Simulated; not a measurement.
Cost and result by functional for the adsorption energy of H on the 1x1 (110) surface of 3C silicon carbide (cut with top plane C + Si), one in a 2x2 cell, started at the site 'top C', in the program (plane waves, PAW). Single points on the PBE structure, on one kind of machine; costs are rough ratios of the slab run's core time (references not counted) to the cheapest single point. r2SCAN's cost holds its higher cutoff (500 against 420 eV). Differences are taken against r2SCAN for comparison alone: no measured value is at hand, so the table doesn't rank accuracy.

Host crystal: 3C silicon carbide, with a band gap (PBE, scalar-relativistic without spin-orbit coupling).

Slab: 49 atoms, 7.7 Å thick at the start under the adsorbate (thin: gaps and levels are the slab's own); k 3x3x1, smearing 0.01 eV, dipole-corrected; 24 atoms held, the rest relaxed; start symmetry kept, larger cells not searched; spin-polarised, ending with about 0.1 μB a cell, a value that depends on the mesh; orders that need a larger cell were not tried, no spin-orbit, no U, no dispersion correction. The slab shows no gap over 0.04 eV on its mesh. At the end it is bonded to C. In PBE it is, or lies within 0.03 eV of, the lowest of the starts that converged. These notes are the PBE run's. RPBE: The program's check for a lower electronic state was not made. r2SCAN: The program's check for a lower electronic state was not made. Adsorption energies are against ½ H2(g). A negative adsorption energy means that the adsorbate is more stable on the surface than in its reference.

```tsv
functional	relative cost	adsorption energy (eV)	less r2SCAN (eV)
RPBE	1	-1.17	-0.01
r2SCAN	1	-1.17	0.00
PBE (the relaxed run's value)	–	-1.28	-0.11
```

The values span 0.11 eV, while the single points' costs differ by a factor of roughly 1. Differences are of unrounded values.

The program is an electronic-structure code.
